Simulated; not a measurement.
Band-edge transport in semiconductors and insulators: ZnS (P6_3mc) under several functionals (unnamed code without spin-orbit coupling). The PBE cell:

```
CELL_PARAMETERS angstrom
      3.84516     0.00000     0.00000
     -1.92258     3.33000     0.00000
      0.00000     0.00000     6.30556
ATOMIC_POSITIONS crystal
  Zn 0.33333 0.66667 0.00024
  Zn 0.66667 0.33333 0.50024
  S  0.33333 0.66667 0.37476
  S  0.66667 0.33333 0.87476
```

```tsv
Functional	cell relaxed with	volume (Å³/atom)	band gap	electron conductivity mass	hole conductivity mass	Seebeck coefficient, n-type 1e19 cm⁻³
PBE	PBE	20.18	2.08 eV	0.182 mₑ	1.16 mₑ	-106 μV/K
r2SCAN	PBEsol	19.23	2.86 eV	0.21 mₑ	1.07 mₑ	-119 μV/K
HSE06	PBEsol	19.23	3.53 eV	0.21 mₑ	1.03 mₑ	-120 μV/K
```

For the band gap, PBE gives 2.08 eV and HSE06 3.53 eV: PBE lies 41 % below.

The PBE and HSE06 rows stand on cells whose volumes differ by 5.0 %, so the difference holds the effect of the cell as well as that of the functional.

Masses are for dilute carriers at 300 K, harmonic means over directions unless an axis is named. Seebeck coefficients are for the stated density at 300 K, with one relaxation time for all states and whether or not that doping can be reached. Spin-orbit coupling is left out.

ZnS (P6_3mc) is not the form stable at room temperature and pressure; it is a metastable, high-pressure, high- or low-temperature or hypothetical form.
